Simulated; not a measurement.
Start of a relaxation of a one-dimensional Lu body, 2 atoms a period:

```
CELL_PARAMETERS angstrom
     13.50000     0.00000     0.00000
      0.00000    11.00000     0.00000
      0.00000     0.00000     5.00120
ATOMIC_POSITIONS crystal
  Lu 0.42229 0.50000 0.00000
  Lu 0.57771 0.50000 0.50000
```

These are PBE (plane waves to 420 eV, PAW) values and carry that method's errors. Mesh 1×1×60. No spin polarisation. One-dimensional cell, images about 11 Å apart. A hypothetical model. On relaxing, bonds broke or formed, so the name tells the start alone. Fermi–Dirac width 0.02 eV. Atoms and the period are free.

### Question
What does it relax into, and how much energy is released?

### Answer
The free energy falls by 1.519 eV a period.

```
CELL_PARAMETERS angstrom
     13.50000     0.00000     0.00000
      0.00000    11.00000     0.00000
      0.00000     0.00000     3.27104
ATOMIC_POSITIONS crystal
  Lu 0.40137 0.50000 0.00000
  Lu 0.59863 0.50000 0.50000
```
